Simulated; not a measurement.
```yaml
crystal:
  lattice:
    - [4.01929, 0.00000, 0.00000]
    - [0.00000, 4.01929, 0.00000]
    - [0.00000, 0.00000, 21.27914]
  atoms:
    - { symbol: Ba, position: [0.00000, 0.00000, 0.00063] }
    - { symbol: O, position: [0.50000, 0.50000, 0.00081] }
    - { symbol: Ti, position: [0.50000, 0.50000, 0.09459] }
    - { symbol: O, position: [0.50000, 0.00000, 0.09459] }
    - { symbol: O, position: [0.00000, 0.50000, 0.09459] }
    - { symbol: Ba, position: [0.00000, 0.00000, 0.18854] }
    - { symbol: O, position: [0.50000, 0.50000, 0.18836] }
    - { symbol: Hf, position: [0.50000, 0.50000, 0.29070] }
    - { symbol: O, position: [0.50000, 0.00000, 0.29074] }
    - { symbol: O, position: [0.00000, 0.50000, 0.29074] }
    - { symbol: Ba, position: [0.00000, 0.00000, 0.39165] }
    - { symbol: O, position: [0.50000, 0.50000, 0.39174] }
    - { symbol: Hf, position: [0.50000, 0.50000, 0.49321] }
    - { symbol: O, position: [0.50000, 0.00000, 0.49320] }
    - { symbol: O, position: [0.00000, 0.50000, 0.49320] }
    - { symbol: Ba, position: [0.00000, 0.00000, 0.59459] }
    - { symbol: O, position: [0.50000, 0.50000, 0.59459] }
    - { symbol: Hf, position: [0.50000, 0.50000, 0.69596] }
    - { symbol: O, position: [0.50000, 0.00000, 0.69597] }
    - { symbol: O, position: [0.00000, 0.50000, 0.69597] }
    - { symbol: Ba, position: [0.00000, 0.00000, 0.79752] }
    - { symbol: O, position: [0.50000, 0.50000, 0.79744] }
    - { symbol: Hf, position: [0.50000, 0.50000, 0.89847] }
    - { symbol: O, position: [0.50000, 0.00000, 0.89843] }
    - { symbol: O, position: [0.00000, 0.50000, 0.89843] }
```

Method: PBE (plane waves to 420 eV, PAW). Scalar-relativistic, without spin–orbit coupling; the runs are not spin-polarised; PBE gaps are too small against experiment. Its k-point mesh 6×6×1, Fermi–Dirac width 0.01 eV.

**Question.** This cell holds two materials in layers. Name them, and give its gap.

**Answer.** A (001) superlattice of 1 unit cells of BaTiO3 and 4 of BaHfO3 (both in the cubic perovskite type), in-plane lattice that of BaTiO3; the cell holds Ba5O15Ti1Hf4 (BaTiO3 held in this type, which need not be the stable form; untilted and non-polar, as the cell's symmetry holds it, where a distortion can lie lower).
The strain of bulk BaHfO3 held on this lattice, in plane and along the normal is -4.45 %, then +2.61 % and the PBE gap of the superlattice over the mesh and listed points off it is 1.90 eV.
